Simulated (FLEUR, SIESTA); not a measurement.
A FLEUR input for a self-consistent single point of KMgF3 (P1, 5 atoms in the cell) (DFT, PBE, all-electron FLAPW (FLEUR), scalar-relativistic valence):

Input of the input generator:

```
scf KMgF3
&input film=f /
7.5400072373 0.0000000000 0.0000000000
0.0000000000 7.5400072373 0.0000000000
0.0000000000 0.0000000000 7.5400072373
1.0
1.0 1.0 1.0

5
19 -0.0000550000 0.0047810000 0.0150960000
12 0.5007420000 0.4996830000 0.5009020000
9 0.5048590000 -0.0154920000 0.4986150000
9 0.0040900000 0.5037680000 0.4904780000
9 0.4903650000 0.5072600000 -0.0050910000

&comp jspins=1 /
&kpt div1=4 div2=4 div3=4 gamma=t /
&end /
```

```xml
<?xml version="1.0" encoding="UTF-8" standalone="no"?>
<fleurInput fleurInputVersion="0.39">
   <comment>
      scf KMgF3                                                                                           
   </comment>
   <calculationSetup>
      <cutoffs Kmax="4.3" Gmax="12.9" GmaxXC="12.9" numbands="0"/>
      <scfLoop itmax="80" minDistance="0.00001" maxIterBroyd="15" imix="Anderson" alpha="0.05" precondParam="0.0" spinf="2.0"/>
      <coreElectrons ctail="T" frcor="F" kcrel="0" coretail_lmax="0"/>
      <xcFunctional name="pbe" relativisticCorrections="F"/>
      <magnetism jspins="1"/>
      <soc l_soc="F" theta="0.0" phi="0.0" spav="F"/>
      <expertModes spex="0" secvar="F"/>
      <geometryOptimization l_f="T" forcealpha="1.0" forcemix="BFGS" epsdisp="0.00001" epsforce="0.00001"/>
      <ldaU l_linMix="F" mixParam="0.05" spinf="1.0"/>
   </calculationSetup>
   <cell>
      <bzIntegration valenceElectrons="40.0" mode="hist" fermiSmearingEnergy="0.00183747">
         <kPointListSelection listName="default-1"/>
         <!-- k-points included here -->
         <xi:include xmlns:xi="http://www.w3.org/2001/XInclude" href="kpts.xml"> </xi:include>
      </bzIntegration>
      <!-- symmetry operations included here -->
      <xi:include xmlns:xi="http://www.w3.org/2001/XInclude" href="sym.xml"> </xi:include>
      <bulkLattice scale="1.0">
         <bravaisMatrix>
            <row-1>    7.5400072373000002     0.0000000000000000     0.0000000000000000</row-1>
            <row-2>    0.0000000000000000     7.5400072373000002     0.0000000000000000</row-2>
            <row-3>    0.0000000000000000     0.0000000000000000     7.5400072373000002</row-3>
         </bravaisMatrix>
      </bulkLattice>
   </cell>
   <atomSpecies>
      <species name="Potassium (K)" element="K" atomicNumber="19">
         <mtSphere radius="2.68" gridPoints="925" logIncrement="0.013"/>
         <atomicCutoffs lmax="10" lnonsphr="8"/>
         <electronConfig flipSpins="F">
            <coreConfig>(1s1/2) (2s1/2) (2p1/2) (2p3/2)</coreConfig>
            <valenceConfig>(3s1/2) (3p1/2) (3p3/2) (4s1/2)</valenceConfig>
            <stateOccupation state="(4s1/2)" spinUp="0.5" spinDown="0.5"/>
         </electronConfig>
         <energyParameters s="4" p="4" d="3" f="4"/>
         <lo type="SCLO" l="0" n="3" eDeriv="0"/>
         <lo type="SCLO" l="1" n="3" eDeriv="0"/>
      </species>
      <species name="Magnesium (Mg)" element="Mg" atomicNumber="12">
         <mtSphere radius="1.89" gridPoints="651" logIncrement="0.017"/>
         <atomicCutoffs lmax="8" lnonsphr="6"/>
         <electronConfig flipSpins="F">
            <coreConfig>(1s1/2)</coreConfig>
            <valenceConfig>(2s1/2) (2p1/2) (2p3/2) (3s1/2)</valenceConfig>
         </electronConfig>
         <energyParameters s="3" p="3" d="3" f="4"/>
         <lo type="SCLO" l="0" n="2" eDeriv="0"/>
         <lo type="SCLO" l="1" n="2" eDeriv="0"/>
      </species>
      <species name="Fluorine (F)" element="F" atomicNumber="9">
         <mtSphere radius="1.64" gridPoints="565" logIncrement="0.019"/>
         <atomicCutoffs lmax="6" lnonsphr="4"/>
         <electronConfig flipSpins="F">
            <coreConfig>(1s1/2)</coreConfig>
            <valenceConfig>(2s1/2) (2p1/2) (2p3/2)</valenceConfig>
            <stateOccupation state="(2p1/2)" spinUp="0.8333333333333" spinDown="0.8333333333333"/>
            <stateOccupation state="(2p3/2)" spinUp="1.6666666666667" spinDown="1.6666666666667"/>
         </electronConfig>
         <energyParameters s="2" p="2" d="3" f="4"/>
      </species>
   </atomSpecies>
   <atomGroups>
      <atomGroup species="Potassium (K)">
         <relPos label="                   1">-.0000550000 .0047810000 .0150960000</relPos>
         <force calculate="T" relaxXYZ="TTT"/>
      </atomGroup>
      <atomGroup species="Magnesium (Mg)">
         <relPos label="                   2">-.4992580000 .4996830000 -.4990980000</relPos>
         <force calculate="T" relaxXYZ="TTT"/>
      </atomGroup>
      <atomGroup species="Fluorine (F)">
         <relPos label="                   3">-.4951410000 -.0154920000 .4986150000</relPos>
         <force calculate="T" relaxXYZ="TTT"/>
      </atomGroup>
      <atomGroup species="Fluorine (F)">
         <relPos label="                   4">.0040900000 -.4962320000 .4904780000</relPos>
         <force calculate="T" relaxXYZ="TTT"/>
      </atomGroup>
      <atomGroup species="Fluorine (F)">
         <relPos label="                   5">.4903650000 -.4927400000 -.0050910000</relPos>
         <force calculate="T" relaxXYZ="TTT"/>
      </atomGroup>
   </atomGroups>
   <output dos="F" band="F" slice="F">
      <checks vchk="F" cdinf="F"/>
      <bandDOS minEnergy="-.5*Htr" maxEnergy="0.5*Htr" sigma="0.015" storeEVData="T"/>
      <vacuumDOS vacdos="F" integ="F" star="F" nstars="0" locx1="0.0" locy1="0.0" locx2="0.0" locy2="0.0" nstm="0" tworkf="0.0"/>
      <unfoldingBand unfoldBand="F" supercellX="1" supercellY="1" supercellZ="1"/>
      <plotting iplot="0" polar="F">
         <plot TwoD="T" vec1="  1.0  0.0  0.0" vec2="  0.0  1.0  0.0" vec3="  0.0  0.0  1.0" zero="  0.0  0.0  0.0" file="plot"/>
      </plotting>
      <chargeDensitySlicing numkpt="0" minEigenval="0.0" maxEigenval="0.0" nnne="0" pallst="F"/>
      <specialOutput eonly="F"/>
      <magneticCircularDichroism mcd="F" energyLo="-10.0" energyUp="0.0"/>
   </output>
  <!-- We include the file relax.xml here to enable relaxations (see documentation) -->
  <xi:include xmlns:xi="http://www.w3.org/2001/XInclude" href="relax.xml"> <xi:fallback/> </xi:include>
</fleurInput>
```

**Question.** Translate this input to SIESTA.

**Answer.** This is the input that was run; spellings and numerical settings could be chosen otherwise.

```
# files in the folder: K.psml Mg.psml F.psml (PseudoDojo PBE standard)
SystemName  KMgF3
SystemLabel siesta

NumberOfAtoms                5
NumberOfSpecies              3
%block ChemicalSpeciesLabel
  1 19 K
  2 12 Mg
  3 9 F
%endblock ChemicalSpeciesLabel
LatticeConstant              1.0 Ang
%block LatticeVectors
     3.990000000    0.000000000    0.000000000
     0.000000000    3.990000000    0.000000000
     0.000000000    0.000000000    3.990000000
%endblock LatticeVectors
AtomicCoordinatesFormat      Bohr
%block AtomicCoordinatesAndAtomicSpecies
    -0.000414700    0.036048775    0.113823949  1
     3.775598304    3.767613436    3.776804705  2
     3.806640514   -0.116809792    3.759560709  3
     0.030838630    3.798414366    3.698207670  3
     3.697355649    3.824744071   -0.038386177  3
%endblock AtomicCoordinatesAndAtomicSpecies

XC.functional                GGA
XC.authors                   PBE
PAO.BasisSize                TZP
PAO.EnergyShift              0.005 Ry
MeshCutoff                   400 Ry
%block kgrid.MonkhorstPack
    4   0   0  0.0
    0   4   0  0.0
    0   0   4  0.0
%endblock kgrid.MonkhorstPack
OccupationFunction           FD
ElectronicTemperature        580.23 K

MaxSCFIterations             150
SCF.Mixer.Method             Pulay
SCF.Mixer.Weight             0.1
SCF.Mixer.History            8
SCF.DM.Tolerance             1.0E-04
Diag.ParallelOverK           true
WriteForces                  true
```

Basis settings and potentials, where a program has them, do not carry over. This input uses DFT, GGA PBE, numerical atomic orbitals TZP, PseudoDojo PBE standard norm-conserving potentials (rewritten from UPF to PSML).

The starting cell has typed, rounded lattice constants, without a prior relaxation at this level. For this run, on top of that: atoms moved at random.
